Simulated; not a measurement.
Start from Sn in the diamond structure (space group Fd-3m, No. 227; a = 6.656 Å; relaxed with 0.1 eV smearing). Axes: x, y, z lie along the cube axes.

Computed with PBE (PAW; 420 eV plane waves; no SOC).

For the base:

The pressure comes out as 0.0 GPa.

It is then changed as follows: a pure shear with ε_xy = ε_yx = 0.0171, atoms relaxed at fixed cell.

Task: Predict the new energy relative to the base.

Result: The energy grows by 3.4 meV/atom.

Task: How does this affect the pressure?

Result: The pressure (mean of the normal stresses, compression positive) stays 0.0 GPa.

Task: What happens to the largest internal atomic displacement?

Result: The largest internal atomic displacement comes out as 0.019 Å.

The cells carry an imposed strain or load. Whether these cells are dynamically stable was not tested.
